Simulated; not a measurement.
Consider a (001) superlattice of 6 layers of MgSe and 6 of LaN (both in the rock salt type), in-plane lattice that of MgSe; the cell holds Mg6Se6La6N6.

Level of theory: PBE (plane waves to 420 eV, PAW). No spin–orbit coupling; PBE gaps are too small against experiment. Its k-point mesh 8×8×1, Fermi–Dirac width 0.01 eV.

Question: Predict its period and gap.

Answer: 
| Property | Result |
|---|---|
| period | 32.16 Å |
| in-plane lattice vector | 3.895 Å |
| strain of bulk LaN held on this lattice, in plane and along the normal | +3.73 %, then -2.82 % |
| PBE gap of the superlattice over the mesh and listed points off it | none (the valence and conduction bands touch or barely overlap) |
